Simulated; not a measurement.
Take CdSe in the zinc blende structure (space group F-43m, No. 216) as the base.

```xyz
2
Lattice="0.0000 3.0982 3.0982 3.0982 0.0000 3.0982 3.0982 3.0982 0.0000" Properties=species:S:1:pos:R:3 pbc="T T T"
Cd     0.0000     0.0000     0.0000
Se     1.5491     1.5491     1.5491
```

Cartesian axes are those of the cell as printed.

The values are results of an electronic-structure code, PBE, PAW, cutoff 420 eV, without spin-orbit coupling, not measurements.

For the base:

```
Quantity                                     Value
-----------------------------  -------------------
Valence-band top at Γ          0.00, 0.00, 0.00 eV
Electron mass                      0.052 mₑ (at Γ)
Shortest interatomic distance             268.3 pm
```

Perturbation: biaxial strain −1.25 %, plane normal [111], relaxed out of plane (Cartesian); in-plane vectors clamped, the third vector and the atoms free.

Task: How does this affect the out-of-plane strain, valence-band top at Γ, electron mass and shortest interatomic distance?

Result: The out-of-plane strain is +1.03 %; the valence-band top at Γ (three highest levels, from the VBM) goes from 0.00, 0.00, 0.00 eV to 0.00, 0.00, -0.10 eV; the electron mass changes from 0.052 mₑ (at Γ) to 0.057 mₑ out of plane, 0.053 mₑ in plane (at Γ); the shortest interatomic distance falls by 1.5 pm to 266.8 pm.

The levels and masses belong to the bands next to the band gap. Effective masses come from finite differences of ±0.01 Å⁻¹. Whether these cells are dynamically stable was not tested.
